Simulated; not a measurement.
**Nb₄GaSe₈ (space group F-43m, No. 216)**

```
CELL_PARAMETERS angstrom
      0.00000     5.18251     5.18251
      5.18251     0.00000     5.18251
      5.18251     5.18251     0.00000
ATOMIC_POSITIONS crystal
  Nb 0.14702 0.14702 0.55894
  Nb 0.14702 0.55894 0.14702
  Nb 0.55894 0.14702 0.14702
  Nb 0.14702 0.14702 0.14702
  Ga 0.75000 0.75000 0.75000
  Se 0.88529 0.88529 0.34414
  Se 0.88529 0.34414 0.88529
  Se 0.34414 0.88529 0.88529
  Se 0.88529 0.88529 0.88529
  Se 0.38598 0.38598 0.38598
  Se 0.38598 0.38598 0.84206
  Se 0.38598 0.84206 0.38598
  Se 0.84206 0.38598 0.38598
```

The values are results of PBEsol, PAW, 420 eV (without spin-orbit coupling), not measurements. Settings: 6×6×6 k-points, 0.05 eV Fermi–Dirac smearing.

| Property | Value |
|---|---|
| Volume per atom | 21.41 Å³ |
| Density | 6.40 g/cm³ |
| Band gap | zero |
| Total energy | -5009.972 eV/atom (σ→0; compares only within this code and set-up) |

No phonon test of stability was made. The final runs are not spin-polarised. An odd electron count without spin: Nb4GaSe8.
